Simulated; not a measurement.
A 85-atom cell of C on the N site + 1 H in beta Si3N4, charge +1, off equilibrium (a step of a relaxation). Method: PBE, PAW (plane waves to 420 eV). 2×2×2 shifted k-points, spin-polarised from a moment of 1 μB. The relaxation began from the geometry relaxed at the charge before, with small random moves. Other starts of this defect can end lower.

```
85
Lattice="7.664 0.000 0.000 0.000 13.274 0.000 0.000 0.000 8.780" Properties=species:S:1:pos:R:3 pbc="T T T"
Si     0.216     2.624     0.738
Si     1.507     5.488     0.733
Si     1.617     8.194     2.203
Si     2.226    11.732     0.733
Si     2.450     1.132     2.201
Si     3.598     3.902     2.213
Si     4.035     9.345     0.733
Si     5.221    12.107     0.735
Si     5.426     1.510     2.196
Si     5.977     5.020     0.734
Si     6.263     7.863     2.264
Si     7.451    10.598     2.196
C      0.019     4.436     0.722
N      0.001     8.857     2.191
N      1.039     2.152     2.209
N      1.386    11.281     2.197
N      1.446     6.454     2.198
N      2.418     0.189     0.734
N      2.446     8.632     0.732
N      2.871     4.436     0.731
N      3.832     2.191     2.192
N      3.832    11.057     0.734
N      4.832     8.803     2.194
N      5.167     4.665     2.215
N      5.245    13.049     2.201
N      6.325     6.857     0.732
N      6.265     1.934     0.735
N      6.631    11.072     0.732
Si     0.213     2.672     3.652
Si     1.386     5.477     3.659
Si     1.595     8.165     5.120
Si     2.226    11.734     3.664
Si     2.442     1.154     5.124
Si     3.609     3.925     5.119
Si     4.034     9.333     3.671
Si     5.218    12.104     3.662
Si     5.435     1.527     5.124
Si     6.053     5.094     3.660
Si     6.274     7.799     5.122
Si     7.448    10.577     5.122
N      0.000     4.420     3.628
N     -0.006     8.843     5.120
N      1.031     2.194     5.127
N      1.380    11.276     5.124
N      1.400     6.425     5.120
N      2.416     0.190     3.667
N      2.446     8.619     3.669
N      2.785     4.431     3.659
N      3.830     2.207     5.122
N      3.829    11.050     3.659
N      4.855     8.806     5.122
N      5.210     4.651     5.124
N      5.256    13.060     5.122
N      6.254     6.836     3.659
N      6.270     1.990     3.656
N      6.628    11.065     3.659
Si     0.219     2.669     6.598
Si     1.397     5.469     6.591
Si     1.619     8.192     8.041
Si     2.224    11.734     6.582
Si     2.454     1.132     8.045
Si     3.609     3.908     8.038
Si     4.033     9.334     6.574
Si     5.220    12.102     6.580
Si     5.436     1.499     8.043
Si     6.055     5.097     6.584
Si     6.262     7.864     7.980
Si     7.452    10.598     8.048
N     -0.008     4.413     6.619
N      0.002     8.853     8.056
N      1.032     2.153     8.037
N      1.387    11.281     8.047
N      1.452     6.455     8.057
N      2.418     0.190     6.580
N      2.446     8.621     6.576
N      2.792     4.440     6.585
N      3.831     2.192     8.052
N      3.830    11.050     6.583
N      4.832     8.805     8.051
N      5.167     4.674     8.038
N      5.249    13.047     8.044
N      6.253     6.836     6.586
N      6.268     1.992     6.590
N      6.628    11.064     6.585
H     -0.311     6.674     0.731
```

Task: Which atoms (counted from 1) feel the largest forces, and how much energy is released by the end of this relaxation?

Result: 
```
atom     Fx     Fy     Fz  size (eV/Å)
----  -----  -----  -----  -----------
H85   -0.23   0.40   0.00         0.47
N80    0.22   0.07  -0.25         0.34
Si1   -0.01  -0.30  -0.13         0.33
N71    0.08  -0.14   0.28         0.33
N20   -0.24   0.15   0.13         0.31
N69    0.23   0.12   0.16         0.30
Si65  -0.12   0.23   0.12         0.29
Si57  -0.20   0.01  -0.20         0.28
N27    0.25   0.10  -0.09         0.28
Si2    0.20  -0.14   0.09         0.26
N41   -0.17  -0.12  -0.15         0.26
Si58  -0.18   0.18  -0.01         0.26
Si66  -0.22  -0.02   0.11         0.25
N73   -0.02  -0.17  -0.18         0.25
Si62  -0.12  -0.11  -0.18         0.24
N26    0.22   0.06   0.02         0.23
Si30   0.20  -0.01  -0.09         0.22
N45    0.04  -0.03   0.20         0.21
N76    0.14  -0.15  -0.03         0.21
Si9    0.16  -0.07   0.11         0.21
Si34  -0.06   0.18   0.08         0.20
N77    0.15  -0.08  -0.10         0.20
Si29   0.06  -0.03   0.19         0.20
C13   -0.03  -0.17   0.09         0.20
N24    0.18   0.06   0.04         0.20
N15   -0.15   0.03  -0.11         0.19
Si61  -0.12   0.13   0.04         0.19
Si39   0.06  -0.16  -0.01         0.17
N83    0.15  -0.05  -0.04         0.16
N43   -0.12  -0.01  -0.11         0.16
N21   -0.10  -0.06   0.11         0.16
N70    0.04   0.12  -0.07         0.15
Si10  -0.11  -0.04   0.07         0.13
Si38  -0.12   0.06   0.00         0.13
Si11  -0.01  -0.10   0.08         0.13
N17    0.01  -0.07  -0.11         0.13
Si67  -0.02  -0.11  -0.06         0.13
Si68   0.00  -0.12   0.02         0.13
Si63   0.06  -0.11  -0.02         0.12
N51   -0.07   0.10   0.02         0.12
N82   -0.01   0.11  -0.02         0.11
Si35   0.01  -0.11   0.01         0.11
N48   -0.03   0.02   0.09         0.10
N56   -0.04   0.08   0.02         0.09
N47    0.00   0.09  -0.03         0.09
Si3   -0.04  -0.08   0.00         0.09
N25    0.01   0.09   0.00         0.09
N50    0.04   0.07   0.02         0.09
Si6    0.05   0.06  -0.03         0.09
Si36   0.01  -0.08   0.02         0.08
N19    0.00   0.08   0.03         0.08
Si60   0.06  -0.05  -0.01         0.08
Si32  -0.04  -0.07   0.01         0.08
N78   -0.03   0.07  -0.01         0.08
N28   -0.03   0.07   0.00         0.08
N49    0.01  -0.07   0.00         0.07
Si31   0.02  -0.06   0.05         0.07
Si12   0.00  -0.07  -0.01         0.07
N53    0.01   0.07   0.01         0.07
N75   -0.05   0.04  -0.02         0.07
Si40  -0.01  -0.06  -0.02         0.06
N14    0.03   0.03   0.04         0.06
N46    0.03   0.02   0.05         0.06
N42   -0.01   0.05   0.02         0.06
N84    0.00   0.06   0.00         0.06
Si64  -0.02  -0.05   0.01         0.06
N55    0.02  -0.04  -0.03         0.06
N81    0.00  -0.05  -0.02         0.05
N54   -0.02   0.05   0.00         0.05
Si59  -0.05   0.00   0.02         0.05
N23   -0.01   0.04  -0.03         0.05
N18   -0.01  -0.05  -0.01         0.05
Si5    0.00   0.03  -0.04         0.05
N44    0.01   0.02  -0.04         0.05
Si8    0.01  -0.03  -0.03         0.05
Si7    0.01  -0.04   0.01         0.04
Si37   0.01  -0.01  -0.04         0.04
N52    0.02   0.01  -0.03         0.04
N16    0.03   0.02   0.00         0.04
N74    0.02   0.01  -0.03         0.04
Si4    0.02   0.03   0.00         0.04
Si33  -0.02  -0.01  -0.02         0.03
N79    0.00   0.03   0.00         0.03
N72    0.00   0.01   0.03         0.03
N22   -0.01   0.01  -0.01         0.02
```
Relaxation lowers the energy by 0.053 eV.
